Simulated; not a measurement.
The reference is WC (space group P-6m2, No. 187; a = 2.923 Å, c = 2.846 Å; relaxed with 0.1 eV smearing).

(Cell as relaxed with PBE.)

Levels (PAW, earlier PAW set): PBE (420 eV, scalar-relativistic without spin-orbit coupling); r2SCAN (500 eV, without spin-orbit coupling).

Each level relaxes its own structure.

```json
[
 {"base": "volume per atom", "PBE": "10.53 Å³", "r2SCAN": "10.42 Å³"},
 {"base": "lattice parameter a", "PBE": "2.923 Å", "r2SCAN": "2.913 Å"},
 {"base": "band gap", "PBE": "zero", "r2SCAN": "zero"}
]
```

The change: every lattice vector is shortened by 0.89 %, atoms relaxed at fixed cell.

| quantity | PBE | r2SCAN |
|---|---|---|
| energy relative to the base (free energy F) | +9.3 meV/atom | ___ |
| band gap | zero | ___ |
| pressure (mean of the normal stresses, compression positive) | 11.0 GPa | ___ |

Task: Predict the r2SCAN column.

Result: 
- energy relative to the base (free energy F), r2SCAN: +9.7 meV/atom
- band gap, r2SCAN: zero
- pressure (mean of the normal stresses, compression positive), r2SCAN: 11.5 GPa

PBE's energy relative to the base lies slightly below r2SCAN's; PBE's pressure lies 0.5 GPa below r2SCAN's; the two agree on the band gap. Neither level is exact; r2SCAN is the comparison here, not a measurement.

The cells carry an imposed strain or load. Stability against distortions was not tested. The final runs are not spin-polarised.
